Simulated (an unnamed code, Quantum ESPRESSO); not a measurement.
A Quantum ESPRESSO input for a self-consistent single point of CsI (P1, 2 atoms in the cell) (DFT, PBE, plane waves, PseudoDojo standard norm-conserving (PBE) pseudopotentials):

```fortran
&CONTROL
 calculation = 'scf'
 prefix = 'CsI'
 outdir = './tmp/'
 pseudo_dir = './'
 verbosity = 'high'
 tprnfor = .true.
 tstress = .true.
/
&SYSTEM
 ibrav = 0
 nat = 2
 ntyp = 2
 ecutwfc = 70
 occupations = 'fixed'
 nbnd = 14
/
&ELECTRONS
 conv_thr = 1.0d-10
 mixing_beta = 0.3
/
ATOMIC_SPECIES
Cs   132.9055  Cs.upf
I    126.9045  I.upf
CELL_PARAMETERS {angstrom}
   4.6652100000     0.0000000000     0.0000000000
   0.0000000000     4.6652100000     0.0000000000
   0.0000000000     0.0000000000     4.6652100000
ATOMIC_POSITIONS {angstrom}
Cs   -0.0129226317    0.0135524351    0.0111405215
I     2.3455276317    2.3190525649    2.3214644785
K_POINTS {automatic}
5 5 5  0 0 0
```

Q: Write the same calculation as an input for the unnamed code.

A: This is the input that was run; spellings and numerical settings could be chosen otherwise.

Unnamed-code input:
```yaml
crystal:
  lattice:
    - [4.665210, 0.000000, 0.000000]
    - [0.000000, 4.665210, 0.000000]
    - [0.000000, 0.000000, 4.665210]
  atoms:
    - { symbol: Cs, position: [-0.002770, 0.002905, 0.002388] }
    - { symbol: I, position: [0.502770, 0.497095, 0.497612] }
kpoints:
  mp_grid: { grid: [5, 5, 5] }
hamiltonian:
  xc: pbe
  pseudopotentials: { paw: { folder: ./paw }, kind: paw }
scf:
  occupations: { method: fixed }
output:
  forces: true
  eigenvalues: true
  stress: true
```

Basis settings and potentials, where a program has them, do not carry over. This input uses DFT, PBE, plane waves, PAW files.

The starting cell comes from a database of computed structures (which also holds hypothetical and non-ambient phases and stackings), without a prior relaxation at this level. Its atoms were displaced at random from the sites of space group no. 221.
